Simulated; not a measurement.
Worked calculations on one periodic cell of amorphous silicon nitride (Si$_{45}$N$_{60}$): Si45N60, 105 atoms, volume 1223.5 Å³, made by a melt-quench on the CHGNet potential and relaxed with DFT at fixed volume, so its density was set beforehand and is no prediction. These are PBE, scalar-relativistic without spin-orbit coupling (plane waves to 420 eV, PAW) values and carry that method's errors. Sampling: a 2×2×2 Γ-centred mesh; Fermi-Dirac width 0.02 eV; no spin polarisation. The cell is small and was quenched far faster than a real film, so it is one sample of the glass.

### Question
What are its mass density and number density?

### Answer
Mass: 45 × 28.085 + 60 × 14.007 = 2104.2 u. With 1 u/Å³ = 1.66054 g/cm³ the density is 2104.2 × 1.66054 / 1223.5 = 2.86 g/cm³; the number density is 105 / 1223.5 = 0.0858 atoms/Å³.

Total energies at the same level (extrapolated to zero smearing): the glass cell -51726.271 eV at -5.7 GPa; beta Si3N4, relaxed, -6901.8097 eV for 14 atoms.

### Question
How much energy would crystallisation to that phase release at 0 K?

### Answer
Per atom: -51726.271/105 − (-6901.8097/14) = -492.6312 − (-492.9864) = +0.355 eV. A formula unit has 7 atoms, so this is 2.487 eV, or 240 kJ/mol (1 eV = 96.485 kJ/mol). Slower cooling tends to lower it.

### Question
Count formal charges (Si +4, N -3). What does the count lead one to expect at the Fermi level, and what does the calculation give?

### Answer
45 × (+4) + 60 × (-3) = 0. The charges balance, so the anion-derived valence states can be full and a gap can open. The calculation finds a gap of 2.18 eV between the highest filled and lowest empty level on this mesh. The cell has 0 cation-cation bonds.

Cut-offs for bonds: Si-Si 2.60 Å, Si-N 2.10 Å, N-N 1.70 Å. Two cations that share two anions don't count as bonded, nor two that share one unless they lie closer than Si-Si 2.38 Å. Counted neighbours: Si: 44 with 4, 1 with 5; N: 1 with 2, 57 with 3, 2 with 4.

### Question
Set the mean coordination against the 8 − N rule, and count mechanical constraints (r/2 for stretching, 2r − 3 for bending at each atom with r ≥ 2) against the 3 degrees of freedom.

### Answer
The rule gives (45 × 4 + 60 × 3)/105 = 3.43; the cell has 362/105 = 3.45. Summing the constraints over the counted atoms gives 590.0/105 = 5.62 per atom, so by this count the network is rigid and over-constrained. The count takes every angle as intact, which overstates rigidity where angles are soft (at bridging oxygen, at over-coordinated atoms).

Four energies for an added electron at PBE on the zone centre alone (charged cells in a uniform background, spin-polarised): neutral at the neutral geometry -51726.070 eV; charged at the neutral geometry -51716.683 eV; charged and relaxed -51717.338 eV; neutral at the charged geometry -51724.887 eV.

### Question
Find the two relaxation energies and their sum, the reorganisation energy.

### Answer
On charging: -51716.683 − (-51717.338) = 0.66 eV. On discharging: -51724.887 − (-51726.070) = 1.18 eV. The sum is 1.84 eV. Each difference is between equal charges, so the background's constant drops out. The carrier's level spreads over 4 atoms' worth; a large sum goes with a carrier that has localised and pulled its neighbours along.

Four energies for a hole at PBE on the zone centre alone (charged cells in a uniform background, spin-polarised): neutral at the neutral geometry -51726.070 eV; charged at the neutral geometry -51733.083 eV; charged and relaxed -51733.550 eV; neutral at the charged geometry -51725.141 eV.

### Question
Find the two relaxation energies and their sum, the reorganisation energy.

### Answer
On charging: -51733.083 − (-51733.550) = 0.47 eV. On discharging: -51725.141 − (-51726.070) = 0.93 eV. The sum is 1.40 eV. Each difference is between equal charges, so the background's constant drops out. The carrier's level spreads over 4 atoms' worth; a large sum goes with a carrier that has localised and pulled its neighbours along.
